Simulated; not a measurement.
A run: SnTe with a change (strain tensor (xx, yy, zz, yz, xz, xy) = (+1.27, +0.82, −0.71, +1.22, +0.28, +0.02) %); Kohn–Sham DFT with the r2SCAN functional, run with PAW and 500 eV plane waves, no SOC, earlier PAW set.

Input:

Input:
```yaml
crystal:
  lattice:
    - [0.0095567796, 3.2504200077, 3.201680432]
    - [3.2349698808, 0.0393420759, 3.1718951357]
    - [3.2266873385, 3.2123521692, 0.0476246181]
  atoms:
    - { symbol: Te, position: [0, 0, 0] }
    - { symbol: Sn, position: [0.5, 0.5, 0.5] }
basis: { ecutwfc: 500, ecutrho_ratio: 4, xc_grid: 4, fft_grid_basis: typed }
kpoints: { mp_grid: { grid: [13, 13, 13] } }
hamiltonian:
  xc: r2scan
  dispersion: none
  pseudopotentials: { paw: { folder: ./paw }, kind: paw }
scf: { occupations: { method: fermi_dirac, width: 0.05 }, convergence: { dr2_threshold: 0.0000000002 } }
relax: { f_tol: 0.005, max_steps: 50 }
output: { forces: true, stress: true }
checkpoint: { write: state.ck, write_every: 1000 }
```

Output (explanatory and most iteration lines left out):

```
Relaxation: its limit of steps is 50 (relax.max_steps)
Pseudopotential: Te, paw, valence charge 16
Pseudopotential: Sn, paw, valence charge 14
Crystal: 2 atoms, lattice volume = 65.534 Å³
Basis set: ecut = 500 eV, 1665 PW (Γ), exchange–correlation on 144×144×144 points (64 copies of the dense FFT grid, shifted against one another)
Bands: 19, of which v1, the nominal top of the filled ones, is band 15 counted from 1 (14 counted from 0)
Symmetry: 2 space group operations
Space group: P-1 (ITA 2), of the structure as read, at distance tolerance 4.0e-5 Å
k-points: 1099 of 2197
Functional: x = r2scan, c = r2scan; τ floored in thin density (d = 2e-4 eV/Å³)
SCF iter   1: F=—  HF=-13034.069685 eV  |F-HF|=—  |Δ(HF+E_count)|=         —  Δρ=1.34e-2  dr2=1.29e-1  dr2_τ=1.50e-3  ethr=4.35e-4  ⟨swp⟩=1.2  Hψ=151060  notcnv=0
SCF iter   2: F=—  HF=-13034.111155 eV  |F-HF|=—  |Δ(HF+E_count)|=   4.15e-2  Δρ=6.73e-3  dr2=2.14e-2  dr2_τ=5.72e-4  ethr=4.29e-4  ⟨swp⟩=2.6  Hψ=31544  notcnv=0
SCF 1 converged in 9 iterations: F = -13034.124793 eV  dr2 = 3.22e-12
relax step   1: F+E_penalty+E_count = -13034.12479265 eV  Δ(F+E_penalty+E_count) = +0.000e0 eV  max|allowed force component| = 0.000e0 eV/Å  Δτ_max = 0.0000 Å  (9 SCF iters, accepted)
Crystal: 2 atoms, lattice volume = 65.534 Å³
SCF iter   1: F=—  HF=-13034.124793 eV  |F-HF|=—  |Δ(HF+E_count)|=         —  Δρ=6.00e-8  dr2=3.22e-12  dr2_τ=3.58e-14  ethr=1.00e-12  ⟨swp⟩=2.1  Hψ=120808  notcnv=0
SCF iter   2: F=-13034.124793 eV  HF=-13034.124793 eV  |F-HF|=3.64e-12  |Δ(HF+E_count)|=  7.28e-12  Δρ=2.56e-8  dr2=3.56e-13  dr2_τ=1.02e-14  ethr=1.00e-12  ⟨swp⟩=4.0  Hψ=62405  notcnv=0
SCF 2 converged in 2 iterations: F = -13034.124793 eV  dr2 = 3.56e-13
SCF converged after 2 iterations
Free energy (F): -13034.124793 eV
Internal energy: -13034.124582 eV  (E = F + TS)
E sigma→0 (E₀):  -13034.124687 eV
Entropy (-TS):   -0.000210 eV (-0.105 meV/atom)
Fermi energy:    9.095190 eV
--- Forces (eV/Å), atoms counted from 1 ---
  atom   1  Te     0.00000000     0.00000000     0.00000000
  atom   2  Sn     0.00000000     0.00000000     0.00000000
--- Stress (GPa, compression-positive) ---
       -1.490008      -0.009850      -0.100999
       -0.009850      -0.992420      -0.442668
       -0.100999      -0.442668       0.862560
  P = ⅓ Tr σ = -0.5400 GPa (-5.400 kbar)
--- Relaxed structure (1 steps of the walk, 1 accepted, 0 SCFs on fresh bases) ---
  atoms:
    - { symbol: Te, position: [0.0, 0.0, 0.0] }
    - { symbol: Sn, position: [0.5, 0.5, 0.5] }
```

Spin-orbit coupling, missing from the scalar runs, can matter with Te. No phonon test of stability was made. The final runs are not spin-polarised. The cell was made from SnTe in the rock salt structure (space group Fm-3m, No. 225) by this change: strain tensor (xx, yy, zz, yz, xz, xy) = (+1.27, +0.82, −0.71, +1.22, +0.28, +0.02) %.
